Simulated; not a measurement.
The parent structure is TiC in the rock salt structure (space group Fm-3m, No. 225; a = 4.333 Å; relaxed with 0.1 eV smearing). Axes: x, y, z lie along the cube axes.

(Cell as relaxed with PBE.)

Levels (PAW): PBE (420 eV, no spin-orbit coupling); r2SCAN (500 eV, no SOC).

Each level relaxes its own structure.

| base | PBE | r2SCAN |
|---|---|---|
| volume per atom | 10.17 Å³ | 10.13 Å³ |
| lattice parameter a | 4.333 Å | 4.328 Å |
| band gap | zero | zero |

One thing is altered: tensor shear ε_xy = −0.49 % (engineering shear γ = -0.0098), atoms relaxed at fixed cell.

| quantity | PBE | r2SCAN |
|---|---|---|
| shortest interatomic distance | 2.167 Å | ? |
| pressure (mean of the normal stresses, compression positive) | 0.0 GPa | ? |

Q: Predict the r2SCAN column.

A: 
- shortest interatomic distance, r2SCAN: 2.164 Å
- pressure (mean of the normal stresses, compression positive), r2SCAN: 0.0 GPa

PBE's shortest interatomic distance lies 0.003 Å above r2SCAN's (0.1 %); the two agree on the pressure. Neither level is exact; r2SCAN is the comparison here, not a measurement.

The cells carry an imposed strain or load. No phonon test of stability was made. The final runs are not spin-polarised.
